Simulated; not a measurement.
Response to strain in PbF2

The parent structure is PbF₂ in the fluorite structure (space group Fm-3m, No. 225).

```
PbF2
1.0
    0.00000     3.00037     3.00037
    3.00037     0.00000     3.00037
    3.00037     3.00037     0.00000
Pb F
1 2
Direct
  0.00000   0.00000   0.00000
  0.25000   0.25000   0.25000
  0.75000   0.75000   0.75000
```

Cartesian axes are those of the cell as printed.

Strains are applied to the cell and any free atomic positions relax; under biaxial strain the out-of-plane vector relaxes too.

Computed with Kohn–Sham DFT with the PBE functional, run with PAW and 420 eV plane waves, no spin-orbit coupling.

Notes on the quantities. energy relative to the base: free energy F.

```csv
"biaxial strain, plane normal [111], relaxed out of plane (%)",energy relative to the base (meV/atom)
-2.5,6.3
-2.08,4.3
-1.67,2.8
-1.25,1.6
-0.83,?
-0.42,0.2
0,0.0
```

Problem. Fit ΔE = Aε² + Bε³ (ε in %) to the rows shown and predict the withheld row.

Solution. Least squares on the printed values gives A = 1.00 and B = -0.0019 meV/atom (largest residual 0.0 meV/atom); this predicts 0.7 meV/atom, and the run gives 0.7 meV/atom, in agreement.

Whether these cells are dynamically stable was not tested.
